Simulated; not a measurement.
The parent structure is Nb in the bcc (W type) structure (space group Im-3m, No. 229; a = 3.311 Å; relaxed with 0.1 eV smearing). Axes: x, y, z lie along the cube axes.

(Cell as relaxed with PBE.)

Levels (PAW): PBE (420 eV, no spin-orbit coupling); r2SCAN (500 eV, without spin-orbit coupling).

Each level relaxes its own structure.

| base | PBE | r2SCAN |
|---|---|---|
| volume per atom | 18.16 Å³ | 18.04 Å³ |
| lattice parameter a | 3.311 Å | 3.304 Å |
| band gap | zero | zero |

Modification: tensile biaxial strain of 3.74 % in the plane normal to [001], as in epitaxy on a mismatched substrate; the out-of-plane cell vector and the atoms relax.

```csv
quantity,PBE,r2SCAN
out-of-plane strain,-4.15 %,-4.28 %
"pressure (mean of the normal stresses, compression positive)",-4.6 GPa,-4.5 GPa
```

PBE's out-of-plane strain lies 0.13 % above r2SCAN's. Neither level is exact; r2SCAN is the comparison here, not a measurement.

No phonon test of stability was made. The final runs are not spin-polarised.
